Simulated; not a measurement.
Given:

```yaml
crystal:
  lattice:
    - [5.31462, 0.00000, 0.00000]
    - [0.00000, 5.31462, 0.00000]
    - [0.00000, 0.00000, 3.93297]
  atoms:
    - { symbol: W, position: [0.50000, 0.00000, 0.93558] }
    - { symbol: W, position: [0.00000, 0.50000, 0.06442] }
    - { symbol: O, position: [0.50000, 0.00000, 0.48943] }
    - { symbol: O, position: [0.00000, 0.50000, 0.51057] }
    - { symbol: O, position: [0.25000, 0.25000, 0.00000] }
    - { symbol: O, position: [0.25000, 0.75000, 0.00000] }
    - { symbol: O, position: [0.75000, 0.75000, 0.00000] }
    - { symbol: O, position: [0.75000, 0.25000, 0.00000] }
```

All values below come from PBEsol with spin-orbit coupling, rigid bands (plane waves, PAW). Condition of this run: spin-orbit coupling switched on. How the cell was made: cell and atoms relaxed with PBEsol.

Q: What conductivity effective mass do dilute electrons have at 300 K?

A: 0.170 (x), 0.170 (y), 25 (z) mₑ.

Q: And the band gap?

A: 0.52 eV at this level; semilocal functionals usually fall short of the measured gap.

Rigid bands, one relaxation time for all states, no polarons.

WO3 (P4/nmm) is not the form stable at room temperature and pressure; it is a metastable, high-pressure, high- or low-temperature or hypothetical form.
